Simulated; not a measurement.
## Effect of isotropic strain −1.17 % on KNbO3

Base system: KNbO₃ in the cubic perovskite structure (space group Pm-3m, No. 221; a = 4.027 Å).

Perturbation: the cell is scaled by 0.9883 in all directions; the atoms relax in the strained cell.

Level of theory: Kohn–Sham DFT with the PBE functional, run with PAW and 420 eV plane waves, without spin-orbit coupling, earlier PAW set. k-mesh 8×8×8 (Γ-centred); smearing 0.05 eV (Fermi–Dirac).

| quantity | base | changed | shift |
|---|---|---|---|
| volume per atom | 13.06 Å³ | 12.60 Å³ | -0.453 Å³ |
| space group | Pm-3m (No. 221) | Pm-3m (No. 221) | – |
| shortest interatomic distance | 2.013 Å | 1.990 Å | -0.0236 Å |
| energy relative to the base (free energy F) | 0 meV/atom | +9.2 meV/atom | +9.2 meV/atom |
| pressure | 0.00 GPa | 6.71 GPa | +6.71 GPa |
| band gap | 1.53 eV | 1.61 eV | +0.072 eV |
| gap character | indirect, R → Γ | indirect, R → Γ | – |
| smallest direct gap | 2.19 eV | 2.25 eV | +0.06 eV |
| mean gap deformation potential ΔEg/Δln V | – | -2.0 eV | – |

Stability against distortions was not tested. Many cubic perovskites are stable only at high temperature; tilts and polar distortions were not tested. This is not the structure that KNbO3 has at room temperature and ambient pressure.
